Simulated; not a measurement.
## Unnamed-code run on LaSF (P4mm, 6 atoms in the cell): self-consistent single point

Method: LDA (PW92), default PAW files made with PBE (plane waves; the unnamed code).

Input:

Unnamed-code input:
```yaml
# LaSF
crystal:
  lattice:
    - [4.02842700, 0.00000000, 0.00000000]
    - [0.00000000, 4.02842700, 0.00000000]
    - [0.00000000, 0.00000000, 6.92796600]
  atoms:
    - { symbol: La, position: [0.00000000, 0.50000000, 0.77718700] }
    - { symbol: La, position: [0.50000000, 0.00000000, 0.23003000] }
    - { symbol: S, position: [0.50000000, 0.00000000, 0.65128000] }
    - { symbol: S, position: [0.00000000, 0.50000000, 0.34872000] }
    - { symbol: F, position: [0.50000000, 0.50000000, 0.00000000] }
    - { symbol: F, position: [0.00000000, 0.00000000, 0.00000000] }
basis:
  ecutwfc: 420.0
kpoints:
  mp_grid: { grid: [6, 6, 4] }
hamiltonian:
  xc: lda
  pseudopotentials: { kind: paw }
scf:
  occupations: { method: fixed }
output:
  forces: true
  eigenvalues: true
  stress: true
```

Log, with long lists cut:

```
WARN dft: RAYON_NUM_THREADS=1 ignored (pool sized by the plan → 1); use --threads N
Pseudopotentials: kind: paw
Pseudopotential: La, paw, valence charge 11
Pseudopotential: S, paw, valence charge 6
Pseudopotential: F, paw, valence charge 7
Crystal: 6 atoms, lattice volume = 112.429 Å³
Basis set: ecut = 420 eV, 2167 PW (Γ)
Bands: 30, of which v1, the nominal top of the filled ones, is band 24 counted from 1 (23 counted from 0)
Symmetry: 8 space group operations
Space group: P4mm (ITA 99), of the structure as read, at distance tolerance 4.8e-5 Å
k-points: 30 of 144 (time reversal used)
PAW frozen core: La, regenerated for the run's functional, and the local potential with it
PAW frozen core: S, regenerated for the run's functional, and the local potential with it
PAW frozen core: F, regenerated for the run's functional, and the local potential with it
Initial density: superposition of atomic densities (neutral atoms: chi_scale 0, normalization atom), corrected by the library's trained network
Initial wavefunctions: pseudopotential atomic-orbital guess
Eigensolver: davidson
Functional: x = slater, c = lda
SCF iter   1: F=—  HF=-15492.395975 eV  |F-HF|=—  |Δ(HF+E_count)|=         —  Δρ=1.34e-2  dr2=1.67e-1  ethr=1.77e-3  ⟨swp⟩=4.8  Hψ=3619  notcnv=0  defer=61
all-band conjugate gradients solve this SCF's bands
preconditioner: auto → Resta (q_TF=auto, 2.367 Å⁻¹)
SCF iter   2: F=—  HF=-15492.356832 eV  |F-HF|=—  |Δ(HF+E_count)|=   3.91e-2  Δρ=4.40e-3  dr2=1.26e-2  ethr=3.49e-4  ⟨swp⟩=3.3  Hψ=2047  notcnv=0  defer=98
SCF iter   3: F=—  HF=-15492.354797 eV  |F-HF|=—  |Δ(HF+E_count)|=   2.03e-3  Δρ=1.94e-3  dr2=3.07e-3  ethr=2.62e-5  ⟨swp⟩=2.6  Hψ=1651  notcnv=0  defer=119
SCF iter   4: F=—  HF=-15492.354502 eV  |F-HF|=—  |Δ(HF+E_count)|=   2.95e-4  Δρ=9.61e-4  dr2=1.13e-3  ethr=6.40e-6  ⟨swp⟩=2.5  Hψ=1317  notcnv=0  defer=120
SCF iter   5: F=—  HF=-15492.354314 eV  |F-HF|=—  |Δ(HF+E_count)|=   1.88e-4  Δρ=2.10e-4  dr2=6.42e-5  ethr=2.36e-6  ⟨swp⟩=2.8  Hψ=1160  notcnv=0  defer=120
SCF iter   6: F=—  HF=-15492.354303 eV  |F-HF|=—  |Δ(HF+E_count)|=   1.10e-5  Δρ=2.38e-5  dr2=1.12e-6  ethr=1.34e-7  ⟨swp⟩=2.4  Hψ=1520  notcnv=0  defer=75
SCF iter   7: F=-15492.354303 eV  HF=-15492.354303 eV  |F-HF|=1.03e-8  |Δ(HF+E_count)|=   2.25e-7  Δρ=3.37e-6  dr2=2.30e-8  ethr=2.08e-10  ⟨swp⟩=10.9  Hψ=5660  notcnv=0
SCF 1 converged in 7 iterations: F = -15492.354303 eV  dr2 = 2.30e-8
SCF converged after 7 iterations
Free energy (F): -15492.354303 eV
Harris-Foulkes:  -15492.354303 eV  (|F-HF|=1.03e-8)
Internal energy: -15492.354303 eV  (E = F + TS)
E sigma→0 (E₀):  -15492.354303 eV
Fermi energy:    9.208574 eV
--- Per-component energies (eV) ---
  E_band       = -81.741111
  E_kinetic    = 1008.842787
  E_local      = -2142.008074  (includes V_loc(G=0)·N_el)
  E_nonlocal   = 410.141692
  E_hartree    = 798.790503
  E_xc         = -627.501985
  E_vxc        = -675.185390  (∫ρ·V_xc dr)
  E_paw        = -12001.770210  (= ΣΔE_a)
  E_vpaw       = -281.115616  (= ΣTr[D̂ρ^β])
  E_aug_tail   = 0.004066  (compensation charges beyond the density's cutoff)
  E_ewald      = -2940.031413
  E_core_change = 1.178331  (= ΣΔE_core)
  E_smearing   = -0.000000  (= −TS)
  E_closure    = 0.000000  (closes the sum)
  Σ components = -15492.354303   (vs F -15492.354303, Δ=0.00e0)
--- Forces (eV/Å), atoms counted from 1 ---
  atom   1  La    -0.00000000     0.00000000    -0.27560081
  atom   2  La     0.00000000     0.00000000     0.06226091
  atom   3  S     -0.00000000     0.00000000     0.06955074
  atom   4  S      0.00000000     0.00000000     0.03989032
  atom   5  F      0.00000000     0.00000000     0.05195467
  atom   6  F      0.00000000     0.00000000     0.05195467
  max |Σ_I F_I| component: 1.05e-5 eV/Å
--- Stress (GPa, compression-positive) ---
       -4.284110       0.000000       0.000000
        0.000000      -4.284110       0.000000
        0.000000       0.000000      -4.252264
  P = ⅓ Tr σ = -4.2735 GPa (-42.735 kbar)
  The stress holds the Pulay correction. Without it, at fixed plane waves, as pw.x and ABINIT print it: P = -4.5706 GPa
--- Band table (eV; the first three rows and the last of 30) ---
  k-point 0: bands = ["-22.3447", "-22.2441", "-14.3016", "-13.8835", "-5.9518", "-5.9518", "-5.9095", "-5.8330", "-5.7561", "-5.7561", "-1.6626", "-1.4851", "3.3450", "3.3450", "3.4823", "3.6812", "4.5371", "4.5371", "6.9673", "7.9490", "7.9490", [...]
  k-point 1: bands = ["-22.3400", "-22.2490", "-14.3008", "-13.8835", "-6.0858", "-5.9384", "-5.9384", "-5.7705", "-5.7705", "-5.6446", "-1.7196", "-1.4257", "3.3549", "3.3549", "3.4782", "3.6759", "4.5218", "4.5218", "6.9835", "8.0056", "8.0056", [...]
  k-point 2: bands = ["-22.3348", "-22.2545", "-14.3000", "-13.8835", "-6.1693", "-5.9222", "-5.9222", "-5.7877", "-5.7877", "-5.5487", "-1.7629", "-1.3796", "3.3654", "3.3654", "3.4751", "3.6670", "4.5064", "4.5064", "7.0370", "8.0688", "8.0688", [...]
  k-point 29: bands = ["-22.2016", "-22.1999", "-14.2354", "-14.2354", "-6.2725", "-6.2725", "-6.0629", "-6.0588", "-5.8022", "-5.8022", "-1.5243", "-1.4690", "3.1607", "3.2277", "4.1154", "4.1154", "4.6147", "4.6835", "6.7577", "6.7577", "8.1192", [...]
```

The run converged in 7 iterations.

The starting cell comes from a database of computed structures (which also holds hypothetical and non-ambient phases and stackings), without a prior relaxation at this level. Its lattice was rescaled by up to half a per cent. One atom was moved a little off its site on purpose. With a pressure of about -4 GPa the cell is away from its equilibrium volume at this level. The unnamed code's pressure includes its estimate of the finite-basis (Pulay) stress.
